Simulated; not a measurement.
Worked sum: reaction energy

Subject: the reaction energy. Reaction: 2 RuO2 (rutile) + 2 TiN (rock salt) → 2 TiO2 (rutile) + 2 Ru (hcp) + N2 (gas). The sign is products less reactants.

TiO2 (rutile, P4₂/mnm), 6 atoms in the cell; spin state with PBE: run without spin. Conventional cell: a = 4.644 Å, b = 4.644 Å, c = 2.964 Å, α = 90.00°, β = 90.00°, γ = 90.00°.

RuO2 (rutile, P4₂/mnm), 6 atoms in the cell; metallic (partly filled levels) with PBE; spin state with PBE: run without spin. Conventional cell: a = b = 4.5245 Å, c = 3.1195 Å, α = β = γ = 90.00°.

TiN (rock salt, Fm-3m), 2 atoms in the cell; metallic (partly filled levels) with PBE; spin state with PBE: run without spin. Conventional cell: a = 4.247 Å, b = 4.247 Å, c = 4.247 Å, α = 90.00°, β = 90.00°, γ = 90.00°.

The program with PAW potentials; structures come from PBE relaxations, nuclei static, no net charge. The program runs with its PAW set soft_1. Other levels take these structures, unless marked own geometry. A dispersion term (D3(BJ), or D4 for r2SCAN) was computed beside these levels and is taken off wherever the name lacks it. Space groups of crystals are read within 0.01 Å. No Hubbard U is applied.

Total energies of the cells in eV, at zero smearing width. They compare only within one column; the weights balance every element.

```csv
cell,atoms,weight,r2SCAN (own geometry)
TiO2 (rutile),6,+1,-7292.57449
Ru (hcp),2,+1,-11781.48598
RuO2 (rutile),6,−1,-14052.49615
TiN (rock salt),2,−2,-2893.07996
N2 (gas),2,+1,-769.62876
```

r2SCAN (own geometry): (-7292.57449) + (-11781.48598) − (-14052.49615) − 2 × (-2893.07996) + (-769.62876) = -5.033 eV.

What follows from the r2SCAN (own geometry) value: Per mole of the reaction as written, -5.033 eV × 96.485 = -485.6 kJ.
